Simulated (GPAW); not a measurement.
Band structure of HfS2 (P-3m1, 3 atoms in the cell).

```
CELL_PARAMETERS angstrom
      3.61709     0.00000     0.00000
     -1.80855     3.13250     0.00000
      0.00000     0.00000     6.01802
ATOMIC_POSITIONS crystal
  Hf 0.00000 0.00000 0.00000
  S  0.66667 0.33333 0.76395
  S  0.33333 0.66667 0.23605
```

Level of theory: PBE, GPAW PAW datasets PBE (gpaw-data 1.0.1) (plane waves; GPAW).

Settings: mode = pw; ecut = 550 eV; xc = PBE; kpts = 7 7 4; mesh shift (steps) = 0 0 0; occupations.name = fermi-dirac; occupations.width = 0 eV; nbands = -6; convergence.density = 1e-05 e/electron; convergence.bands = -4; symmetry.symmorphic = false; symmetry.tolerance = 0.0005; maxiter = 100; bandpath_npoints = 40.

The starting cell comes from a database of computed structures (which also holds hypothetical and non-ambient phases and stackings), without a prior relaxation at this level. Its lattice was rescaled by a random factor within 2.5 % of one. Spin-orbit coupling is off.

Question: Predict the gap along the standard path and the places of the band edges.

Answer: The gap along the path is 1.17 eV, from a point between Γ and M to L; the smallest direct gap on it is 1.99 eV.

Levels in eV from the top of the valence band on the SCF mesh, bands 9 to 16:
```tsv
point	9	10	11	12	13	14	15	16
Γ	-2.80	-0.06	-0.02	-0.02	2.03	2.03	2.74	5.66
M	-2.47	-2.43	-1.78	-1.24	1.34	4.12	4.15	6.45
K	-3.51	-2.05	-2.05	-1.63	2.64	3.80	3.80	5.81
A	-2.77	-1.64	-0.11	-0.11	2.00	2.00	3.02	5.99
L	-2.58	-2.31	-1.06	-0.90	1.18	4.11	4.19	5.87
H	-3.66	-2.05	-1.77	-1.77	2.81	3.49	3.49	6.31
```
